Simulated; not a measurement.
Start of a relaxation of (HfC)1/(NaF)7 rock salt (001) superlattice on HfC:

```
CELL_PARAMETERS angstrom
      3.28933     0.00000     0.00000
      0.00000     3.28933     0.00000
      0.00000     0.00000    18.90005
ATOMIC_POSITIONS crystal
  Hf 0.00000 0.00000 0.00000
  C  0.50000 0.50000 0.00000
  Na 0.50000 0.50000 0.12416
  F  0.00000 0.00000 0.12416
  Na 0.00000 0.00000 0.24944
  F  0.50000 0.50000 0.24944
  Na 0.50000 0.50000 0.37472
  F  0.00000 0.00000 0.37472
  Na 0.00000 0.00000 0.50000
  F  0.50000 0.50000 0.50000
  Na 0.50000 0.50000 0.62528
  F  0.00000 0.00000 0.62528
  Na 0.00000 0.00000 0.75056
  F  0.50000 0.50000 0.75056
  Na 0.50000 0.50000 0.87584
  F  0.00000 0.00000 0.87584
```

Level of theory: PBE (plane waves to 420 eV, PAW). No spin–orbit coupling. Its k-point mesh 11×11×2, Fermi–Dirac width 0.05 eV.

Held fixed: cell quantities a, b, angles; free forces relaxed under 0.02 eV/Å.

Question: What does it relax into, and how much energy is released?

Answer: The energy falls by 0.063 eV, and the end has space group P4/mmm, which the start had and the run cannot lower.

```
CELL_PARAMETERS angstrom
      3.28933     0.00000     0.00000
      0.00000     3.28933     0.00000
      0.00000     0.00000    19.09162
ATOMIC_POSITIONS crystal
  Hf 0.00000 0.00000 0.00000
  C  0.50000 0.50000 0.00000
  Na 0.50000 0.50000 0.12897
  F  0.00000 0.00000 0.12442
  Na 0.00000 0.00000 0.25219
  F  0.50000 0.50000 0.25169
  Na 0.50000 0.50000 0.37627
  F  0.00000 0.00000 0.37562
  Na 0.00000 0.00000 0.50000
  F  0.50000 0.50000 0.50000
  Na 0.50000 0.50000 0.62373
  F  0.00000 0.00000 0.62438
  Na 0.00000 0.00000 0.74781
  F  0.50000 0.50000 0.74831
  Na 0.50000 0.50000 0.87103
  F  0.00000 0.00000 0.87558
```
